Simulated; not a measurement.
System: GeS (Cmcm, No. 63, 4 atoms in the cell; start mp-12910; a measured phase of this formula has another space group). Method: PBEsol+SOC (PAW).

Run with plane-wave cutoff 520 eV, 10×10×10 k mesh, Fermi–Dirac smearing 0.01 eV, PAW data made under PBE.

Cell (relaxed with PBE-D3(BJ)):

```cif
data_Ge4S4
_chemical_formula_sum 'Ge4 S4'
_space_group_name_H-M_alt 'Cmcm'
_space_group_IT_number 63
_space_group_name_Hall '-C 2c 2'
_cell_length_a 3.83231
_cell_length_b 10.61738
_cell_length_c 3.81984
_cell_angle_alpha 90.000
_cell_angle_beta 90.000
_cell_angle_gamma 90.000
loop_
_atom_site_label
_atom_site_type_symbol
_atom_site_symmetry_multiplicity
_atom_site_Wyckoff_symbol
_atom_site_fract_x
_atom_site_fract_y
_atom_site_fract_z
_atom_site_occupancy
Ge1 Ge 4 c 0.00000 0.13091 0.25000 1
S1 S 4 c 0.00000 0.35552 0.25000 1
```
(The calculation used a cell of 4 atoms; values per cell refer to that cell.)

Question: Predict the band gap, smallest direct gap on the k points sampled and direct gap at Γ.

Answer: 
band gap: 0.20 eV (indirect)
smallest direct gap on the k points sampled: 0.86 eV
direct gap at Γ: 4.09 eV

Note: cell and atoms aren't relaxed at this level (pressure -1.1 GPa); the layer spacing is that of PBE-D3(BJ).

Computed values are for the static lattice.

It cost roughly 2.4 core-minutes of CPU time.

A start named mp-… is a Materials Project structure, which need not be a measured phase.
